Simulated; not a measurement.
A periodic model of amorphous Hf22O44 on bcc Mo (110): Atoms 1 to 48 are the crystal's; the lateral cell is the crystal's, and c was relaxed. No test for moments was run.

```yaml
crystal:
  lattice:
    - [9.48245, 0.00000, 0.00000]
    - [0.00000, 8.94014, 0.00000]
    - [0.00000, 0.00000, 19.12688]
  atoms:
    - { symbol: Mo, position: [0.02801, 0.00081, 0.01043] }
    - { symbol: Mo, position: [0.19155, 0.25405, 0.00216] }
    - { symbol: Mo, position: [0.03745, 0.51041, 0.00966] }
    - { symbol: Mo, position: [0.20061, 0.75721, 0.01111] }
    - { symbol: Mo, position: [0.36453, 0.00929, 0.99900] }
    - { symbol: Mo, position: [0.52974, 0.25091, 0.01583] }
    - { symbol: Mo, position: [0.36804, 0.50181, 0.01895] }
    - { symbol: Mo, position: [0.53169, 0.74487, 0.00221] }
    - { symbol: Mo, position: [0.69585, 0.99779, 0.01265] }
    - { symbol: Mo, position: [0.86269, 0.24359, 0.01808] }
    - { symbol: Mo, position: [0.70625, 0.48954, 0.00719] }
    - { symbol: Mo, position: [0.86563, 0.75539, 0.01502] }
    - { symbol: Mo, position: [0.19637, 0.00349, 0.12281] }
    - { symbol: Mo, position: [0.03136, 0.25072, 0.12384] }
    - { symbol: Mo, position: [0.19772, 0.49963, 0.12470] }
    - { symbol: Mo, position: [0.03150, 0.75167, 0.12433] }
    - { symbol: Mo, position: [0.53114, 0.99779, 0.12230] }
    - { symbol: Mo, position: [0.36151, 0.24707, 0.12372] }
    - { symbol: Mo, position: [0.53440, 0.50304, 0.12719] }
    - { symbol: Mo, position: [0.36406, 0.75693, 0.12167] }
    - { symbol: Mo, position: [0.86289, 0.99796, 0.12714] }
    - { symbol: Mo, position: [0.69582, 0.25136, 0.12792] }
    - { symbol: Mo, position: [0.86578, 0.49977, 0.12522] }
    - { symbol: Mo, position: [0.69799, 0.74817, 0.12330] }
    - { symbol: Mo, position: [0.03110, 0.00606, 0.24307] }
    - { symbol: Mo, position: [0.19723, 0.24845, 0.24287] }
    - { symbol: Mo, position: [0.03033, 0.49729, 0.24241] }
    - { symbol: Mo, position: [0.19541, 0.75478, 0.23971] }
    - { symbol: Mo, position: [0.36331, 0.00162, 0.24082] }
    - { symbol: Mo, position: [0.52841, 0.24743, 0.24184] }
    - { symbol: Mo, position: [0.36293, 0.49917, 0.23940] }
    - { symbol: Mo, position: [0.53333, 0.75275, 0.23952] }
    - { symbol: Mo, position: [0.69594, 0.99790, 0.24113] }
    - { symbol: Mo, position: [0.86318, 0.24748, 0.24335] }
    - { symbol: Mo, position: [0.69527, 0.50041, 0.24233] }
    - { symbol: Mo, position: [0.86518, 0.75340, 0.24212] }
    - { symbol: Mo, position: [0.19691, 0.00464, 0.36337] }
    - { symbol: Mo, position: [0.03495, 0.26082, 0.36413] }
    - { symbol: Mo, position: [0.19978, 0.50438, 0.35472] }
    - { symbol: Mo, position: [0.03741, 0.75090, 0.35176] }
    - { symbol: Mo, position: [0.52228, 0.99162, 0.36370] }
    - { symbol: Mo, position: [0.36157, 0.25174, 0.35210] }
    - { symbol: Mo, position: [0.53379, 0.49916, 0.35657] }
    - { symbol: Mo, position: [0.36060, 0.74141, 0.34432] }
    - { symbol: Mo, position: [0.86163, 0.00376, 0.36169] }
    - { symbol: Mo, position: [0.68232, 0.24002, 0.35403] }
    - { symbol: Mo, position: [0.87140, 0.50073, 0.35138] }
    - { symbol: Mo, position: [0.70524, 0.75125, 0.35607] }
    - { symbol: Hf, position: [0.09146, 0.28700, 0.72364] }
    - { symbol: Hf, position: [0.68596, 0.91521, 0.50241] }
    - { symbol: Hf, position: [0.54225, 0.44791, 0.54263] }
    - { symbol: Hf, position: [0.03391, 0.69024, 0.79871] }
    - { symbol: Hf, position: [0.89806, 0.63594, 0.52681] }
    - { symbol: Hf, position: [0.54057, 0.17610, 0.85993] }
    - { symbol: Hf, position: [0.82696, 0.24574, 0.48323] }
    - { symbol: Hf, position: [0.17070, 0.58345, 0.62064] }
    - { symbol: Hf, position: [0.82157, 0.98780, 0.80240] }
    - { symbol: Hf, position: [0.79752, 0.44177, 0.66567] }
    - { symbol: Hf, position: [0.30759, 0.79806, 0.48784] }
    - { symbol: Hf, position: [0.92477, 0.34308, 0.87663] }
    - { symbol: Hf, position: [0.53766, 0.09367, 0.65584] }
    - { symbol: Hf, position: [0.21199, 0.19438, 0.53982] }
    - { symbol: Hf, position: [0.42732, 0.83563, 0.81976] }
    - { symbol: Hf, position: [0.14731, 0.06247, 0.86598] }
    - { symbol: Hf, position: [0.66222, 0.59630, 0.82947] }
    - { symbol: Hf, position: [0.48387, 0.72709, 0.64520] }
    - { symbol: Hf, position: [0.19909, 0.94282, 0.67701] }
    - { symbol: Hf, position: [0.27385, 0.49120, 0.87867] }
    - { symbol: Hf, position: [0.46049, 0.41076, 0.73008] }
    - { symbol: Hf, position: [0.87679, 0.01706, 0.63400] }
    - { symbol: O, position: [0.85156, 0.83251, 0.57156] }
    - { symbol: O, position: [0.57430, 0.90049, 0.59765] }
    - { symbol: O, position: [0.33806, 0.09838, 0.61850] }
    - { symbol: O, position: [0.79277, 0.42982, 0.54868] }
    - { symbol: O, position: [0.98072, 0.17105, 0.80885] }
    - { symbol: O, position: [0.07898, 0.05144, 0.60458] }
    - { symbol: O, position: [0.73101, 0.70319, 0.46416] }
    - { symbol: O, position: [0.15733, 0.71384, 0.71001] }
    - { symbol: O, position: [0.03793, 0.26969, 0.47828] }
    - { symbol: O, position: [0.97655, 0.92286, 0.71788] }
    - { symbol: O, position: [0.67963, 0.43839, 0.75425] }
    - { symbol: O, position: [0.57684, 0.31822, 0.63789] }
    - { symbol: O, position: [0.81400, 0.73787, 0.80042] }
    - { symbol: O, position: [0.37627, 0.32128, 0.51417] }
    - { symbol: O, position: [0.41522, 0.90408, 0.71461] }
    - { symbol: O, position: [0.52017, 0.70227, 0.89283] }
    - { symbol: O, position: [0.15412, 0.35105, 0.62376] }
    - { symbol: O, position: [0.86948, 0.01731, 0.46472] }
    - { symbol: O, position: [0.28295, 0.79434, 0.59997] }
    - { symbol: O, position: [0.17143, 0.28761, 0.88964] }
    - { symbol: O, position: [0.74845, 0.19001, 0.85628] }
    - { symbol: O, position: [0.65235, 0.59744, 0.62657] }
    - { symbol: O, position: [0.95423, 0.57955, 0.63015] }
    - { symbol: O, position: [0.00698, 0.89278, 0.85556] }
    - { symbol: O, position: [0.61194, 0.95565, 0.83371] }
    - { symbol: O, position: [0.11538, 0.64711, 0.52010] }
    - { symbol: O, position: [0.24942, 0.42031, 0.76429] }
    - { symbol: O, position: [0.49850, 0.65202, 0.75503] }
    - { symbol: O, position: [0.04402, 0.54406, 0.88819] }
    - { symbol: O, position: [0.35988, 0.02214, 0.87739] }
    - { symbol: O, position: [0.21211, 0.00288, 0.47449] }
    - { symbol: O, position: [0.72331, 0.11903, 0.56367] }
    - { symbol: O, position: [0.24384, 0.71489, 0.84288] }
    - { symbol: O, position: [0.48488, 0.93556, 0.46583] }
    - { symbol: O, position: [0.90091, 0.24468, 0.66800] }
    - { symbol: O, position: [0.37921, 0.52007, 0.64155] }
    - { symbol: O, position: [0.72093, 0.02325, 0.70962] }
    - { symbol: O, position: [0.48612, 0.18953, 0.75338] }
    - { symbol: O, position: [0.47268, 0.40571, 0.84520] }
    - { symbol: O, position: [0.45840, 0.64855, 0.52541] }
    - { symbol: O, position: [0.63080, 0.37868, 0.44441] }
    - { symbol: O, position: [0.96313, 0.46410, 0.76325] }
    - { symbol: O, position: [0.75517, 0.47704, 0.90169] }
    - { symbol: O, position: [0.20483, 0.09689, 0.75556] }
```

These are PBE, scalar-relativistic without spin-orbit coupling (plane waves to 420 eV, PAW) values and carry that method's errors.

The film was packed at random, melted and quenched on the CHGNet potential while the crystal's atoms were held, annealed with the faces free, and all was then relaxed with DFT. O atoms were pushed apart under 1.9 Å during the dynamics, to hinder bonds among them. The hot cell started wider than the set density and was brought back towards it in steps. It is the lowest in DFT energy of 8 quenches. It is a model cell: composition and starting density were chosen by hand. No dispersion term was used.

Cut-offs for bonds: Mo-Mo 3.04 Å, Mo-Hf 3.19 Å, Mo-O 2.42 Å, Hf-Hf 3.34 Å, Hf-O 2.76 Å, O-O 1.58 Å. Two cations that share two anions don't count as bonded, nor two that share one unless they lie closer than Mo-Mo 2.95 Å, Mo-Hf 3.10 Å, Hf-Hf 3.25 Å.

Question: Which bonds join crystal and film, and how many per nm² of interface (two interfaces a cell)?

Answer: Mo-O: 12 (7.1 per nm²), Mo-Hf: 7 (4.1 per nm²).

Question: Give the coordination and bond lengths of the film's atoms.

Answer: 
```
Quantity                                                                                                      Result
---------------------------------  ---------------------------------------------------------------------------------
Mean coordination of Hf by anions  6.09 (6 with 5, 8 with 6, 8 with 7); 7 close contacts or bonds to cations besides
Mean coordination of O                                                         3.32 (1 with 2, 28 with 3, 15 with 4)
Mean Hf-O bond                                                                 2.148 Å (spread 0.122 Å, 134 counted)
Bond angle at Hf                                                                           mean 102.3°, spread 29.5°
Bond angle at O                                                                            mean 113.0°, spread 17.8°
```
